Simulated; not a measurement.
C_Ti in rock-salt TiC (start: the Ti site; 64-site cell, 4×4×4 shifted sampling), charge 0. The C atom stays at the centre of the site by symmetry, with six C neighbours at 2.17 Å; off-centre positions, where it could bond to some of them, may lie lower and aren't covered here. Calculation: PBE, PAW (plane waves to 420 eV).

```
Item                                      Result
--------------------------------  --------------
total energy of the defect cell   -85811.4698 eV
total energy of the perfect cell  -88072.6254 eV
μ(Ti) in hcp Ti, atoms added −1    -2499.6668 eV
μ(C) in graphite, atoms added +1    -250.9442 eV
Δμ(Ti), C-rich                         -1.661 eV
Δμ(C), C-rich                           0.000 eV
```

**Question.** Work out the formation energy of this symmetric, on-centre structure under C-rich conditions.

**Answer.** E_f = E(defect) − E(perfect) − Σ n μ = 2261.156 − (2250.384) = 10.77 eV.
